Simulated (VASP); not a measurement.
**SiC: energy against strain**

SiC (zinc blende, F-43m, 10.159 Å³/atom and stress up to 0.16 GPa in the relaxed cell, cube axes along x, y and z) under a strain ε along a cube axis (axis z), the other axes held. LDA in VASP (plane waves, PAW), 600 eV, 12×12×12 Γ-centred mesh, Gaussian smearing 0.05 eV; ions are relaxed, or left where forces stay under 0.02 eV/Å, within the symmetry of each cell.

Here s stands for strain and y for E less E0.

```
strain (%)  E less E0 (meV/atom)
----------  --------------------
-3.00                          ?
-1.50                       2.92
-1.00                       1.31
-0.50                       0.33
0.00                        0.00
0.50                        0.31
1.00                        1.25
1.50                        2.83
```

Q: Using a parabola, estimate the missing y at s = -3.00 from the other rows, showing the fit.

A: Least squares gives y = 0.001 - 0.0293·s + 1.2776·s². Residuals (row less fit): 0.000, 0.002, -0.005, -0.001, 0.004, 0.001, -0.002; standard error 0.004 (degrees of freedom: 4). Twice the quadratic coefficient over the volume, 2 × 1.2776 meV × 10⁴ × 0.1602 / 10.159 Å³, is the elastic constant C11 = 403.0 ± 0.5 GPa (± standard error of the fit, which holds the terms cut off). At the withheld row, y = 0.001 - 0.0293 × (-3.0) + 1.2776 × (-3.0)² = 11.587 meV/atom. The calculation gives 11.67 meV/atom, 0.083 meV/atom above the prediction (0.7 % of the range of y in the table). The row lies outside the fitted rows, so this is an extrapolation. The scatter of the fitted rows lies at the last printed digit.

A polynomial of degree 3 through the 12 other runs of the series gives 11.67 there, so most of the miss is curvature that the fit leaves out. Rows are the converged runs of the series near zero and its far end; series whose fitted rows scatter by over a few per cent of the range, as at a crossing or softening among them, aren't shown in this form, nor equations of state whose B0' disagrees with the runs' pressures. Most that stay on the fit to the last digits aren't either.
